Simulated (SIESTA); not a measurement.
**Input and output of a self-consistent single point for YPt₂ (Fd-3m, 6 atoms in the cell) (SIESTA)**

Computed with GGA PBEsol, numerical atomic orbitals TZP, PseudoDojo PBEsol standard norm-conserving potentials (rewritten from UPF to PSML) (SIESTA).

The input file:

```
# files in the folder: Y.psml Pt.psml (PseudoDojo PBEsol standard)
SystemName  YPt2
SystemLabel siesta

NumberOfAtoms                6
NumberOfSpecies              2
%block ChemicalSpeciesLabel
  1 39 Y
  2 78 Pt
%endblock ChemicalSpeciesLabel
LatticeConstant              1.0 Ang
%block LatticeVectors
     0.000000000    3.825395000    3.825395000
     3.825395000    0.000000000    3.825395000
     3.825395000    3.825395000    0.000000000
%endblock LatticeVectors
AtomicCoordinatesFormat      Ang
%block AtomicCoordinatesAndAtomicSpecies
     3.825395000    3.825395000    3.825395000  1
     5.738092500    5.738092500    5.738092500  1
     0.956348750    2.869046250    2.869046250  2
     2.869046250    2.869046250    0.956348750  2
     2.869046250    0.956348750    2.869046250  2
     0.956348750    0.956348750    0.956348750  2
%endblock AtomicCoordinatesAndAtomicSpecies

XC.functional                GGA
XC.authors                   PBEsol
PAO.BasisSize                TZP
PAO.EnergyShift              0.01 Ry
MeshCutoff                   300 Ry
%block kgrid.MonkhorstPack
    6   0   0  0.0
    0   6   0  0.0
    0   0   6  0.0
%endblock kgrid.MonkhorstPack
OccupationFunction           MP
OccupationMPOrder            0
ElectronicTemperature        1160.45 K

MaxSCFIterations             150
SCF.Mixer.Method             Broyden
SCF.Mixer.Weight             0.1
SCF.Mixer.History            6
SCF.DM.Tolerance             1.0E-04
Diag.ParallelOverK           true
WriteForces                  true
```

Output, abridged:

```
reinit: Reading from file input.fdf

reinit: System Name: YPt2
reinit: System Label: siesta

coor:   Atomic-coordinates input format  =     Cartesian coordinates
coor:                                          (in Angstroms)

siesta: Atomic coordinates (Bohr) and species
siesta:      7.22895   7.22895   7.22895  1        1
siesta:     10.84342  10.84342  10.84342  1        2
siesta:      1.80724   5.42171   5.42171  2        3
siesta:      5.42171   5.42171   1.80724  2        4
siesta:      5.42171   1.80724   5.42171  2        5
siesta:      1.80724   1.80724   1.80724  2        6

siesta: System type = bulk

initatomlists: Number of atoms, orbitals, and projectors:      6   150   164

siesta: ******************** Simulation parameters ****************************
redata: Spin configuration                          = none
redata: Time-Reversal Symmetry                      = T
redata: Number of Atomic Species                    =        2
redata: Mesh Cutoff                                 =   300.0000 Ry
redata: Net charge of the system                    =     0.0000 |e|
redata: Min. number of SCF Iter                     =        0
redata: Max. number of SCF Iter                     =      150
redata: SCF convergence failure will abort job
redata: SCF mix quantity                            = Hamiltonian
redata: Mix DM or H after convergence               =   F
redata: Recompute H after scf cycle                 =   F
redata: Mix DM in first SCF step                    =   T
redata: No kicks to SCF
redata: DM Mixing Weight for Kicks                  =     0.5000
redata: Require Harris convergence for SCF          =   F
redata: Harris energy tolerance for SCF             =     0.000100 eV
redata: Require DM convergence for SCF              =   T
redata: DM tolerance for SCF                        =     0.000100
redata: Require EDM convergence for SCF             =   F
redata: EDM tolerance for SCF                       =     0.001000 eV
redata: Require H convergence for SCF               =   T
redata: Hamiltonian tolerance for SCF               =     0.001000 eV
redata: Require (free) Energy convergence for SCF   =   F
redata: (free) Energy tolerance for SCF             =     0.000100 eV
redata: Using DFT-D3 dispersion                     =   F
redata: Using Saved Data (generic)                  =   F
redata: Method of Calculation                       = Diagonalization
redata: Electronic Temperature                      =  1160.4500 K
redata: Number of TDED substeps                     =        3
redata: Dynamics option                             = Single-point calculation
redata: Save all siesta data in one NC              =   F
redata: ***********************************************************************

%block SCF.Mixers
  Broyden
%endblock SCF.Mixers

%block SCF.Mixer.Broyden
  # Mixing method
  method broyden

  # Mixing options
  weight 0.1000
  weight.linear 0.1000
  weight.prime 0.1000
  history 6
%endblock SCF.Mixer.Broyden

DM_history_depth set to one: no extrapolation allowed by default for geometry relaxation
Size of DM history Fstack: 1
Total number of electrons:    94.000000
Total ionic charge:    94.000000

* ProcessorY, Blocksize:    1  64

* Orbital distribution balance (max,min):   150   150

k-point displ. along   1 input, could be:     0.00    0.50
k-point displ. along   2 input, could be:     0.00    0.50
k-point displ. along   3 input, could be:     0.00    0.50
 Kpoints in:          144 . Kpoints trimmed:          132

siesta: k-grid: Number of k-points = 132
siesta: k-points from Monkhorst-Pack grid
siesta: k-cutoff (effective) =    16.230 Ang
siesta: k-point supercell and displacements
siesta: k-grid:     6     0     0      0.000
siesta: k-grid:     0     6     0      0.000
siesta: k-grid:     0     0     6      0.000

diag: Algorithm                                     = D&C
diag: Parallel over k                               =   F
diag: Use parallel 2D distribution                  =   F
diag: Parallel block-size                           = 64
diag: Parallel distribution                         =     1 x     1
diag: Used triangular part                          = Lower
diag: Absolute tolerance                            =  0.100E-15
diag: Orthogonalization factor                      =  0.100E-05
diag: Memory factor                                 =  1.0000

superc: Internal auxiliary supercell:     5 x     5 x     5  =     125
superc: Number of atoms, orbitals, and projectors:    750  18750  20500

                        Single-point calculation

superc: Internal auxiliary supercell:     5 x     5 x     5  =     125
superc: Number of atoms, orbitals, and projectors:    750  18750  20500

outcell: Unit cell vectors (Ang):
        0.000000    3.825395    3.825395
        3.825395    0.000000    3.825395
        3.825395    3.825395    0.000000

outcell: Cell vector modules (Ang)   :    5.409925    5.409925    5.409925
outcell: Cell angles (23,13,12) (deg):     60.0000     60.0000     60.0000
outcell: Cell volume (Ang**3)        :    111.9590
new_DM -- step:     1
Initializing Density Matrix...

Attempting to read DM from file... Failed...
DM filled with atomic data:

InitMesh: MESH = 48 x 48 x 48 = 110592
InitMesh: Mesh cutoff (required, used) =   300.000   326.357 Ry

stepf: Methfessel-Paxton step function
       Using Hermite-Gauss polynomials of order  0

        iscf     Eharris(eV)        E_KS(eV)     FreeEng(eV)     dDmax    Ef(eV) dHmax(eV)
   scf:    1   -16077.096907   -16322.418882   -16322.460941  1.534536 -1.533207 28.983303
   scf:    2   -16467.899570   -16422.484387   -16422.523735  0.390204 -2.503185  9.417867
   scf:    3   -16433.222677   -16429.412932   -16429.422886  0.150287 -2.902336  3.794714
   scf:    4   -16428.611593   -16430.244980   -16430.250592  0.195558 -3.331499  3.153371
   scf:    5   -16431.631227   -16431.020433   -16431.026539  0.051669 -3.369678  1.699244
   scf:    6   -16431.520716   -16431.320761   -16431.327375  0.025866 -3.363241  0.749444
   scf:    7   -16431.361203   -16431.341807   -16431.348526  0.004885 -3.370744  0.583932
   scf:    8   -16431.395694   -16431.381535   -16431.389027  0.013767 -3.379430  0.052967
   scf:    9   -16431.381631   -16431.381866   -16431.389538  0.001618 -3.377581  0.012998
   scf:   10   -16431.381861   -16431.381904   -16431.389517  0.000609 -3.379205  0.014742
   scf:   11   -16431.381861   -16431.381898   -16431.389559  0.000584 -3.379804  0.000545
   scf:   12   -16431.381896   -16431.381897   -16431.389559  0.000024 -3.379883  0.000225

SCF Convergence by DM+H criterion
max |DM_out - DM_in|         :     0.0000238708
max |H_out - H_in|      (eV) :     0.0002254667
SCF cycle converged after 12 iterations

Using DM_out to compute the final energy and forces

siesta: E_KS(eV) =           -16431.3819

siesta: E_KS - E_eggbox =    -16431.3819

siesta: Atomic forces (eV/Ang):
     1   -0.000068   -0.000068   -0.000068
     2    0.000068    0.000068    0.000068
     3    0.000000   -0.000000   -0.000000
     4   -0.000000   -0.000000    0.000000
     5   -0.000000    0.000000   -0.000000
     6    0.000000    0.000000    0.000000
   Tot   -0.000000   -0.000000   -0.000000
   Max    0.000068
   Res    0.000039    sqrt( Sum f_i^2 / 3N )
   Max    0.000068    constrained

Stress tensor Voigt[x,y,z,yz,xz,xy] (kbar):       60.81       60.81       60.81       -0.08       -0.08       -0.08
(Free)E + p*V (eV/cell)   -16435.6389
Target enthalpy (eV/cell)   -16431.3896

siesta: Program's energy decomposition (eV):
siesta: Ebs     =     -2981.601519
siesta: Eions   =     22962.757092
siesta: Ena     =      3565.843365
siesta: Ekin    =      4665.739315
siesta: Enl     =      1084.585470
siesta: Eso     =         0.000000
siesta: Edftu   =         0.000000
siesta: DEna    =       210.519943
siesta: DUscf   =         7.177140
siesta: DUext   =         0.000000
siesta: Ex      =     -2796.907205
siesta: Ec      =      -205.582833
siesta: Exc     =     -3002.490037
siesta: Eharris =    -16431.381896
siesta: Etot    =    -16431.381897
siesta: FreeEng =    -16431.389559

siesta: Stress tensor (static) (eV/Ang**3):
siesta:     0.037954   -0.000051   -0.000051
siesta:    -0.000051    0.037954   -0.000051
siesta:    -0.000051   -0.000051    0.037954

siesta: Cell volume =        111.958959 Ang**3

siesta: Pressure (static):
siesta:                Solid            Molecule  Units
siesta:          -0.00041338         -0.00041339  Ry/Bohr**3
siesta:          -0.03795447         -0.03795563  eV/Ang**3
siesta:         -60.80976880        -60.81162513  kBar
```

The run converged in 12 iterations.

The starting cell comes from a database of computed structures (which also holds hypothetical and non-ambient phases and stackings), without a prior relaxation at this level. Spin polarisation is off. Values carry the incompleteness of an atom-centred basis. With a pressure of about -6 GPa the cell is away from its equilibrium volume at this level.

Cost on one core of a shared machine: roughly 2 min.
